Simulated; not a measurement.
A periodic model of liquid or glassy (it is in mid-quench) silicon (Si$_{72}$): The frame is taken from the quench, at a set temperature of 855 K (mean kinetic temperature of the ramp that ends there 1059 K), run with the CHGNet potential and a short-range wall. The volume is set by the preparation, not predicted. It is a model cell: composition and starting density were chosen by hand, and all elements were melted together. Levels lie close to the Fermi energy in this frame, and no moments were tried. The stretch lasted under a few ps.

```xyz
72
Lattice="11.3990 0.0000 0.0000 0.0000 11.3990 0.0000 0.0000 0.0000 11.3990" Properties=species:S:1:pos:R:3 pbc="T T T"
Si     4.1457     3.3551     6.6399
Si     5.1394     0.9000     6.4901
Si     7.9625     7.0479     4.8348
Si     6.0256     9.3620     0.4655
Si     4.4291    11.3037     1.0165
Si     7.8131     9.3403     5.9134
Si     0.6314     0.1518     9.3321
Si     3.1175     4.6942     0.4049
Si     5.0911     5.8267    11.0613
Si     6.1066     0.3435     3.0227
Si     1.4094     4.6435     3.9573
Si     0.9419     9.4020     4.1455
Si     2.0820     7.1103     6.7278
Si     0.2137     8.4239     7.2365
Si     7.0222     6.8396     2.8030
Si     3.4195     8.8362    10.1843
Si     0.9532     4.8682     7.7039
Si     7.2431     0.3835     1.0289
Si     9.3808     1.2406     1.3891
Si     7.9631     4.8233     1.9060
Si     6.7371     9.4545     3.8656
Si    10.3217     6.5226     4.4388
Si     3.0469     6.3103     9.0463
Si     6.3480     6.6062     6.4569
Si     7.4389     5.2755    11.1179
Si     3.7357     8.8649     2.0280
Si     3.4794     0.0061     8.0686
Si     6.5028     4.1132     3.8118
Si     4.8200     5.1532     5.4037
Si    10.0524     9.0321     5.3770
Si     9.5961     2.0094    10.5710
Si    10.1903     0.1268     4.9387
Si     9.6054     2.2614     4.2061
Si     3.2004     8.9179     4.4979
Si     7.2349     1.8752     4.3674
Si     0.3856     2.6906    11.1733
Si     0.9062     5.9585    10.4499
Si     1.1755     1.2858     4.8194
Si     8.9124    10.0877     3.2492
Si     2.7307     1.4163     3.1270
Si     1.7714     3.4189     6.0954
Si     0.3236    10.5610     0.1688
Si    10.4633     5.1415     2.5163
Si     1.7334     3.7968     9.7217
Si     4.7540     4.9117     8.9412
Si     4.2628     0.0723     4.4802
Si     8.0803     8.8199     1.3393
Si     3.6653     9.3201     6.9267
Si     2.8071     6.5883     4.5359
Si     8.5539     3.4745     7.1363
Si     9.8441    11.0127     9.2933
Si     9.1768    11.1575     7.0208
Si     6.0683     9.1488     7.3451
Si     7.0560     5.1690     8.0848
Si     9.0929     9.0867    10.4084
Si     0.1511     0.5387     2.2980
Si     3.6455     2.8456     8.8904
Si     8.5962     4.5229     5.0541
Si     7.3643     1.2570     6.7776
Si     9.9700     5.8961     7.6397
Si     7.7457     6.9524     9.5478
Si     1.9140     8.6757     0.5916
Si     1.9523     1.2019     0.8902
Si     4.9924    11.1562    10.1609
Si     6.8162     9.1569     9.7979
Si    10.8827     9.1633     2.1704
Si    10.7063     7.5453     9.3310
Si     0.1878     6.9759     1.3457
Si    10.4435     3.4552     8.4006
Si     2.0707     5.8933     2.0404
Si     0.4847     3.2534     2.0284
Si     1.7661     9.4694     8.5845
```

All values below come from PBE, scalar-relativistic without spin-orbit coupling (plane waves to 420 eV, PAW). Sampling: one k-point at (1/4, 1/4, 1/4); Fermi-Dirac width 0.1 eV; no spin polarisation. One k-point is coarse where levels lie close to the Fermi energy, as here: forces can move by some tenths of an eV/Å on a denser mesh.

**Question.** What static pressure (without the ions' kinetic part) does the frame have on this sampling and cutoff?

**Answer.** -1.02 GPa

**Question.** List the forces that the calculation returns.

**Answer.** 
| atom | Fx | Fy | Fz |
|---|---|---|---|
| Si1 | -0.56 | -1.50 | -0.15 |
| Si2 | -1.25 | 0.88 | 0.32 |
| Si3 | 0.43 | 0.01 | 0.78 |
| Si4 | -1.65 | 0.28 | 1.52 |
| Si5 | -0.74 | -0.38 | 0.70 |
| Si6 | 0.08 | 0.34 | 0.41 |
| Si7 | 1.14 | 0.21 | 0.51 |
| Si8 | 0.30 | -0.37 | -0.77 |
| Si9 | -0.01 | 0.09 | 0.58 |
| Si10 | -0.25 | -0.65 | 0.41 |
| Si11 | -0.49 | -0.48 | 0.29 |
| Si12 | -0.87 | 0.41 | -0.15 |
| Si13 | 0.25 | -0.29 | 0.95 |
| Si14 | -0.86 | -0.14 | -0.36 |
| Si15 | -0.22 | 0.86 | -1.41 |
| Si16 | 0.30 | -0.75 | -0.62 |
| Si17 | -0.60 | 0.48 | -0.15 |
| Si18 | -0.61 | -0.84 | -0.99 |
| Si19 | 0.53 | 0.33 | 1.16 |
| Si20 | 0.55 | -0.24 | 1.30 |
| Si21 | -0.65 | -0.11 | -0.68 |
| Si22 | 0.11 | -0.16 | 0.96 |
| Si23 | -1.47 | 2.46 | 0.04 |
| Si24 | -0.32 | 0.95 | -0.09 |
| Si25 | -0.73 | -0.21 | -0.38 |
| Si26 | 0.76 | 0.64 | -0.10 |
| Si27 | 0.42 | 1.27 | 0.84 |
| Si28 | 0.33 | 0.11 | 0.20 |
| Si29 | -0.06 | 1.06 | -1.47 |
| Si30 | 1.77 | -0.98 | -0.41 |
| Si31 | 0.32 | -0.25 | -1.09 |
| Si32 | 1.53 | 0.42 | -0.31 |
| Si33 | -0.40 | 0.89 | -1.03 |
| Si34 | 0.70 | 0.88 | -0.48 |
| Si35 | 0.03 | 0.44 | 0.46 |
| Si36 | -0.13 | -0.77 | -0.29 |
| Si37 | 0.28 | 0.84 | 0.32 |
| Si38 | -1.15 | -0.29 | 0.77 |
| Si39 | 0.77 | 0.49 | -0.15 |
| Si40 | 0.19 | 0.41 | 0.31 |
| Si41 | 0.27 | -0.71 | -1.24 |
| Si42 | 0.70 | -0.38 | 0.53 |
| Si43 | -1.10 | 0.02 | -0.16 |
| Si44 | -0.02 | 0.45 | 0.38 |
| Si45 | 1.73 | -1.00 | -0.31 |
| Si46 | -0.48 | -0.35 | -0.64 |
| Si47 | 0.50 | -0.63 | 0.44 |
| Si48 | 0.04 | -1.06 | -0.52 |
| Si49 | 0.88 | -0.99 | 0.05 |
| Si50 | -1.34 | -0.34 | 0.10 |
| Si51 | -0.75 | 0.87 | 0.14 |
| Si52 | -0.72 | -0.17 | -0.08 |
| Si53 | -0.81 | -1.34 | 1.22 |
| Si54 | -0.06 | -0.32 | 0.34 |
| Si55 | 0.49 | -0.19 | 0.33 |
| Si56 | -0.24 | -0.15 | 0.41 |
| Si57 | 0.48 | -1.17 | 0.09 |
| Si58 | 0.53 | 0.06 | -0.71 |
| Si59 | 0.91 | 0.95 | -0.69 |
| Si60 | 0.38 | -0.33 | 0.07 |
| Si61 | 0.61 | -0.24 | 0.05 |
| Si62 | -0.48 | 0.58 | -0.12 |
| Si63 | 0.57 | -0.66 | -0.74 |
| Si64 | -0.09 | -0.52 | -0.82 |
| Si65 | -0.61 | 0.20 | -2.55 |
| Si66 | 0.46 | 0.26 | -0.15 |
| Si67 | -0.16 | -0.28 | -0.12 |
| Si68 | -0.39 | 0.20 | -0.59 |
| Si69 | 0.15 | -0.16 | 1.06 |
| Si70 | 0.66 | 0.26 | 1.02 |
| Si71 | 0.06 | -0.05 | 1.07 |
| Si72 | 0.10 | 0.82 | 0.41 |
(forces in eV/Å)
